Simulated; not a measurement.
Results of r²SCAN+U (plane waves, PAW) for cubic perovskite SrVO3.

Numerical settings: plane-wave cutoff 600 eV, 10×10×10 k mesh, Fermi–Dirac smearing 0.1 eV, U_eff V 3.25 eV, finite displacements, no spin polarisation, scalar-relativistic PAW data made under PBE.

Computed at the level's own relaxed cell.

```
SrVO3
1.0
    3.83379     0.00000     0.00000
    0.00000     3.83379     0.00000
    0.00000     0.00000     3.83379
Sr V O
1 1 3
Direct
  0.00000   0.00000   0.00000
  0.50000   0.50000   0.50000
  0.50000   0.00000   0.50000
  0.00000   0.50000   0.50000
  0.50000   0.50000   0.00000
```

Harmonic phonon frequencies (cm⁻¹; i marks an imaginary mode):

```csv
q point,frequencies
Γ,0 0 0 168 168 168 346 346 346 346 346 346 572 572 572
```

Note: the run warned that the count of filled bands differs between k points.
